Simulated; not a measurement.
The starting structures come from a database of crystals and need not be the phases stable at ambient conditions.

**Evanescent states of WS$_{2}$ (R3m, 3 atoms a cell, 17.4 Å³ an atom, 2 GPa at this level) along the normal of (101)**

All values below come from r2SCAN (plane waves, PAW).

The gap is the functional's own. No spin-orbit coupling. Mid-gap values are those at the computed energy nearest the middle.

Energies count from the valence-band top; κ is the least over a 10×6 mesh across the current.

| E (eV) | κ (1/Å) | where |
|---|---|---|
| 0.04 | 0.070 | off Γ |
| 0.10 | 0.120 | off Γ |
| 0.17 | 0.155 | off Γ |
| 0.24 | (withheld) | off Γ |
| 0.32 | (withheld) | off Γ |
| 0.39 | (withheld) | off Γ |
| 0.46 | (withheld) | off Γ |
| 0.53 | (withheld) | off Γ |
| 0.59 | (withheld) | off Γ |
| 0.67 | (withheld) | off Γ |
| 0.73 | (withheld) | off Γ |
| 0.81 | (withheld) | off Γ |
| 0.88 | 0.143 | off Γ |
| 0.94 | 0.106 | off Γ |
| 1.01 | 0.035 | off Γ |

**Question.** Complete the blanks.

**Answer.** 
- 0.24, κ (1/Å): 0.183
- 0.32, κ (1/Å): 0.198
- 0.39, κ (1/Å): 0.197
- 0.46, κ (1/Å): 0.194
- 0.53, κ (1/Å): 0.191
- 0.59, κ (1/Å): 0.187
- 0.67, κ (1/Å): 0.182
- 0.73, κ (1/Å): 0.176
- 0.81, κ (1/Å): 0.168
